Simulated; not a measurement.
Consider AlN in the zinc blende structure (space group F-43m, No. 216).

```
CELL_PARAMETERS angstrom
      0.00000     2.18887     2.18887
      2.18887     0.00000     2.18887
      2.18887     2.18887     0.00000
ATOMIC_POSITIONS crystal
  Al 0.00000 0.00000 0.00000
  N  0.25000 0.25000 0.25000
```

Cartesian axes are those of the cell as printed.

Computed with PBEsol, no spin-orbit coupling.

Perturbation: the cell is compressed by 0.50 % along z with no lateral relaxation, atoms relaxed at fixed cell.

Problem. Predict the stress tensor and what it implies for the stiffness.

Solution. Stress of the strained cell less that of the base (GPa, compression positive):
```
   0.80    0.00    0.00
   0.00    0.80    0.00
   0.00    0.00    1.43
```

Then −Δσ_ii/ε with ε = -0.0050 gives relaxed-ion elastic constants: C33 ≈ 287 GPa, C13 ≈ 160 GPa and C23 ≈ 160 GPa.

No phonon test of stability was made. This is not the structure that AlN has at room temperature and ambient pressure.
